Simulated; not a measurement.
## Several settings converged on PbTiO₃ (P4mm, 5 atoms in the cell)

```
CELL_PARAMETERS angstrom
      3.88830     0.00000     0.00000
      0.00000     3.88830     0.00000
      0.00000     0.00000     4.13755
ATOMIC_POSITIONS crystal
  Ti 0.50000 0.50000 0.55008
  Pb 0.00000 0.00000 0.00000
  O  0.50000 0.50000 0.11200
  O  0.00000 0.50000 0.61200
  O  0.50000 0.00000 0.61200
```

Base method: PBE (plane waves, PAW).

Base settings: basis.ecutwfc = 420 eV; kpoints.mp_grid.grid = 6 6 6; hamiltonian.xc = pbe; hamiltonian.pseudopotentials = {kind: paw} (the program's default PAW files); scf.occupations.method = fermi_dirac; scf.occupations.width = 0.02 eV.

The count of work is k-points × plane waves × bands × iterations; it is no time. Core times come from one kind of shared machine, to one figure; runs under 30 s give none.

**The cutoff for other potential files**

Level: DFT, PBE, plane waves, norm-conserving files (source: dft).

In this ladder: hamiltonian.pseudopotentials = {kind: nc, source: dft}.

The second cell is the first with its lattice scaled by 0.98.

The mesh stays at the base's, so the ladder's end is converged at best in this setting alone.

The first pressure column holds the program's estimate of the finite-basis (Pulay) stress, which hides part of the cutoff error; the other is without it.

Only quantities that move along the ladder and can be compared are tabulated.

| basis.ecutwfc | free energy less the last step's (meV/atom) | energy of the compressed cell less the first (meV/atom) | pressure (GPa) | pressure without the Pulay estimate (GPa) | largest difference of a force vector from the last step's (eV/Å) | count of work / last | core time / last (rough) |
|---|---|---|---|---|---|---|---|
| 560 eV | 4158.87 | 55.56 | 7.43 | -136.37 | 0.387 | 0.11 | – |
| 680 eV | 1569.51 | 66.59 | 8.03 | -73.84 | 0.383 | 0.14 | – |
| 870 eV | 221.18 | 52.80 | 5.44 | -13.96 | 0.019 | 0.21 | 0.3 |
| 1055 eV | 15.50 | 54.40 | 5.70 | 3.30 | 0.002 | 0.28 | 0.3 |
| 1240 eV | 0.86 | 54.12 | 5.66 | 5.61 | 0.000 | 0.35 | 0.6 |
| 1490 eV | 0.49 | 54.12 | 5.66 | 5.64 | 0.000 | 0.47 | 0.5 |
| 1860 eV | 0.25 | 54.12 | 5.66 | 5.66 | 0.000 | 0.65 | 1 |
| 2480 eV | 0.00 | 54.11 | 5.66 | 5.66 | 0.000 | 1.0 | 1 |

Coarsest basis.ecutwfc that holds the forces within 0.01 eV/Å of the last step, with all finer ones: 1055 eV, at 0.28 of the last step's count of work and about 0.3 of the last step's time; the step before is off by 0.019 eV/Å.

Coarsest basis.ecutwfc that holds the energy of the compressed cell less the first within 2 meV/atom of the last step, with all finer ones: 870 eV, at 0.21 of the last step's count of work and about 0.3 of the last step's time; the step before is off by 12 meV/atom.

Coarsest basis.ecutwfc that holds the pressure within 1 GPa of the last step, with all finer ones: 870 eV, at 0.21 of the last step's count of work and about 0.3 of the last step's time; the step before is off by 2.4 GPa.

The energy difference between the two cells stays within 1 meV/atom of the last step's from 1055 eV on, the total only from 1240 eV on: much of the error is common to both cells and cancels.

At the lowest cutoff the pressure without the Pulay estimate lies 142 GPa under the last step's, the usual sign of Pulay stress in an incomplete plane-wave basis.

**The relaxed cell against the cutoff**

On PbTiO3 (P4mm, 5 atoms in the cell): atoms on their sites.

In this ladder: relax = cell and atoms.

The mesh stays at the base's, so the ladder's end is converged at best in this setting alone.

Only quantities that move along the ladder and can be compared are tabulated.

```csv
basis.ecutwfc,relaxed volume (Å³/atom),relaxation steps,core time / last (rough)
250 eV,12.457,26,0.4
295 eV,14.039,90,2
355 eV,14.064,39,1
420 eV,14.086,19,0.7
505 eV,14.099,13,0.5
630 eV,14.096,11,0.7
840 eV,14.100,11,1
```

Coarsest basis.ecutwfc that holds the relaxed volume within 0.028 Å³/atom of the last step, with all finer ones: 420 eV; the step before is off by 0.036 Å³/atom.

At the lowest cutoff the cell relaxes to a volume 12 % smaller than at the highest. The program relaxes on a stress corrected for the finite basis.

On the base run: the starting cell has typed, rounded lattice constants, without a prior relaxation at this level. Its lattice was rescaled by up to half a per cent. One atom was moved a little off its site on purpose.

Left out of this page: 1 run of the series stopped by limits of time or memory.

Keys are those of the program.
